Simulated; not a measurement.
monolayer 1H MoTe2 under biaxial strain, atoms relaxed at each strain; no spin-orbit coupling. Depth of the conduction edge below the vacuum level, read on the runs' k-meshes; the valley that forms the edge may change with strain.

Method: PBE (plane waves to 420 eV, PAW).

```csv
run,strain (%),conduction edge below vacuum (eV)
-4 %,-4,3.58
-2 %,-2,3.56
+0 %,0,3.79
+2 %,2,?
+4 %,4,4.26
+6 %,6,4.46
```

**Question.** Fit a straight line y = a·x + b by least squares to the 5 complete rows (x: strain (%); y: conduction edge below vacuum (eV)).

**Answer.** the means are x̄ = 0.80 and ȳ = 3.9300; Σ(x − x̄)² = 68.800 and Σ(x − x̄)(y − ȳ) = 6.6400, so a = 0.097 and b = ȳ − a·x̄ = 3.853. The largest residual is 0.113. On average over this range the edge moves by -0.097 eV on the absolute scale for each 1 % of biaxial strain. The rows don't follow one line, though: the depth hardly changes between -4 % and -2 % and grows steadily from there on, so the slope doesn't hold under strong compression.

**Question.** What does the line predict for the withheld row, +2 %, and what did the calculation give?

**Answer.** the line gives 4.05; the calculation gave 4.04, a miss of -0.01, far below the largest residual of the fitted rows (0.113). So close a match at one point doesn't show that the line holds over the whole range.
